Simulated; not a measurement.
**SiS2 under a change: biaxial strain −0.26 %, plane normal [001], relaxed out of plane**

The reference is SiS2 (space group Ibam, No. 72; a = 6.3659 Å, b = 11.1133 Å, c = 5.5925 Å; made of chains). Axes: x, y, z lie along a, b, c of the conventional cell.

It is then changed as follows: compressive biaxial strain of 0.26 % in the plane normal to [001], as in epitaxy on a mismatched substrate; the out-of-plane cell vector and the atoms relax.

Computed with plane-wave PAW DFT at the PBE level (unnamed code 420 eV), no SOC. Settings: 8×8×8 k-points, 0.05 eV Fermi–Dirac smearing.

- Volume per atom: 32.80 Å³ (base 32.97 Å³)
- Space group: Ibam (No. 72) (base Ibam (No. 72))
- Shortest interatomic distance: 2.149 Å (base 2.149 Å)
- Energy relative to the base (free energy F): 0.0 meV/atom
- Pressure (mean of the normal stresses, compression positive): 0.01 GPa (base 0.00 GPa)
- Band gap: 3.09 eV (base 3.10 eV)
- Gap character: indirect, on the line Σ₀–Γ → G₀–X (25 % along) (base indirect, on the line Σ₀–Γ → G₀–X (25 % along)); the top valence band at T lies only slightly lower
- Smallest direct gap: 3.42 eV (base 3.42 eV)
- Width of the top valence band: 0.75 eV (base 0.75 eV)
- Out-of-plane strain: 0.00 %

A biaxial case was relaxed in a doubled cell and then solved in the primitive one. Whether these cells are dynamically stable was not tested. No dispersion term is included, though the crystal is made of layers, chains or molecules, so its spacings can come out too wide.
